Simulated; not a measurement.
CdGeAs2, pressure series

Consider CdGeAs$_{2}$ in the chalcopyrite structure (space group I-42d, No. 122).

```
CdGeAs2
1.0
   -3.02366     3.02366     5.74486
    3.02366    -3.02366     5.74486
    3.02366     3.02366    -5.74486
Cd Ge As
2 2 4
Direct
  0.75000   0.25000   0.50000
  0.00000   0.00000   0.00000
  0.25000   0.75000   0.50000
  0.50000   0.50000   0.00000
  0.15172   0.12500   0.52672
  0.59828   0.62500   0.47328
  0.37500   0.84828   0.97328
  0.87500   0.40172   0.02672
```

Cell and atoms are relaxed at each pressure.

Levels (PAW): PBE (420 eV, no spin-orbit coupling); PBEsol (420 eV, no SOC).

The base cell above is that of PBE; each level relaxes its own structures.

| case | lattice parameter a, PBE | lattice parameter a, PBEsol |
|---|---|---|
| pressure 3 GPa | 5.954 Å | 5.862 Å |
| pressure 7 GPa | 5.860 Å | (withheld) |
| pressure 15 GPa | 5.742 Å | 5.673 Å |
| pressure 30 GPa | 6.987 Å | (withheld) |

**Question.** Some entries are withheld; estimate them.

**Answer.** 
- pressure 7 GPa, lattice parameter a, PBEsol: 5.779 Å
- pressure 30 GPa, lattice parameter a, PBEsol: 6.919 Å

PBE lies above PBEsol in every row, by 0.068 Å to 0.092 Å. They put the cases in the same order.

A case with no gap was solved on a k-mesh chosen for an insulator, which is coarse for it. From pressure 30 GPa on, the axis ratios lie over 15 % from the base's, for the crystal has collapsed into a denser form with six As neighbours around each Cd and Ge instead of four. It keeps the space group but is no longer chalcopyrite, which is why a jumps up under pressure. Load acts through the strain it causes; cell and atoms are relaxed under it. Whether these cells are dynamically stable was not tested. Competing high-pressure phases were not computed. All final runs are without spin polarisation.
